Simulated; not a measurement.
CsPbCl3: response to strain

Base system: CsPbCl3 in the cubic perovskite structure (space group Pm-3m, No. 221; a = 5.736 Å).

Strains are applied to the cell and any free atomic positions relax.

Computed with PBE/PAW, no SOC.

```csv
isotropic strain (%),band gap (eV)
-3,1.83
-2.4,?
-1.8,1.99
-1.2,2.07
-0.6,2.14
0,2.21
```

Fit E_g = E₀ + Dε (ε in %) to the rows shown and predict the withheld row.

Least squares on the printed values gives E₀ = 2.22 eV, D = 127 meV per % of strain (largest residual 0.01 eV); this predicts 1.91 eV, and the run gives 1.91 eV, in agreement.

Spin-orbit coupling, missing from the scalar runs, can matter with Pb. No phonon test of stability was made. Many cubic perovskites are stable only at high temperature; tilts and polar distortions were not tested. This is not the structure that CsPbCl3 has at room temperature and ambient pressure.
